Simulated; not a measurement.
**How the smallest direct gap on the k points sampled of CsPbCl3 (R32, No. 155; start mp-675022) moves with the method**

No measured value is used here.

```json
[
 {"level (code)": "LDA", "value (eV)": "1.77"},
 {"level (code)": "PBEsol", "value (eV)": "1.83"},
 {"level (code)": "PBEsol+SOC", "value (eV)": "0.62"},
 {"level (code)": "r²SCAN", "value (eV)": "2.32"},
 {"level (code)": "r²SCAN+SOC", "value (eV)": "1.05"},
 {"level (code)": "HSE06", "value (eV)": "2.64"},
 {"level (code)": "HSE06+SOC", "value (eV)": "1.35"},
 {"level (code)": "PBE0", "value (eV)": "3.29"},
 {"level (code)": "r²SCAN0", "value (eV)": "3.54"}
]
```

Computed values are for a static lattice. Levels without +SOC have no spin–orbit coupling; where heavier elements are present it shifts gaps, mostly down, and can invert bands.  Values are at the PBEsol cell. Though labelled R32, this cell is almost exactly the ideal cubic perovskite, with no tilting of the PbCl6 octahedra; the tilted phases found at low temperature have other gaps. Cutoffs and k meshes differ between the levels. The program's density-functional and Hartree–Fock values are scalar-relativistic unless marked +SOC, with PAW data made under PBE.

A start named mp-… is a Materials Project structure, which can be a computed phase never made.

The program is an electronic-structure code.
